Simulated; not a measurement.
Start from BeTe in the zinc blende structure (space group F-43m, No. 216; a = 5.6046 Å). Axes: x, y, z lie along the cube axes.

The values are results of plane-wave PAW DFT at the PBEsol level (unnamed code 420 eV), no spin-orbit coupling, not measurements.

Before the change:

The band gap is 1.84 eV.

The change: a free-standing slab of 3 layers (6 atoms, 2 a layer) is cut normal to [110], with 15 Å of vacuum and the in-plane cell held at bulk.

**Question.** Predict the new band gap and gap character.

**Answer.** The band gap falls by 0.784 eV to 1.05 eV; the gap character is indirect, Γ → X.

Spin-orbit coupling, missing from the scalar runs, can matter with Te. No phonon test of stability was made. Labels are those of the standard path for the cell's own space group.
